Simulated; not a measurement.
# Pressure series in MgB2

Take MgB$_{2}$ (space group P6/mmm, No. 191; a = 3.0632 Å, c = 3.4999 Å) as the base.

Cell and atoms are relaxed at each pressure.

All numbers come from PBEsol (plane waves to 420 eV, PAW, without spin-orbit coupling).

```
variant           c/a ratio  lattice parameter a
----------------  ---------  -------------------
base                  1.143              3.063 Å
pressure −2 GPa       1.146              3.074 Å
pressure −1 GPa       1.144                    ?
pressure 0.3 GPa      1.142              3.062 Å
pressure 0.7 GPa      1.141              3.059 Å
pressure 1.5 GPa      1.140              3.055 Å
pressure 3 GPa        1.137              3.048 Å
pressure 5 GPa        1.134              3.038 Å
pressure 7.5 GPa      1.130              3.026 Å
pressure 10 GPa       1.127              3.016 Å
```

**Question.** Fill in the withheld entries from the trend.

**Answer.** 
- pressure −1 GPa, lattice parameter a: 3.069 Å

Load acts through the strain it causes; cell and atoms are relaxed under it. Stability against distortions was not tested. Competing high-pressure phases were not computed. The final runs are not spin-polarised.

The program is a code for electronic structure.
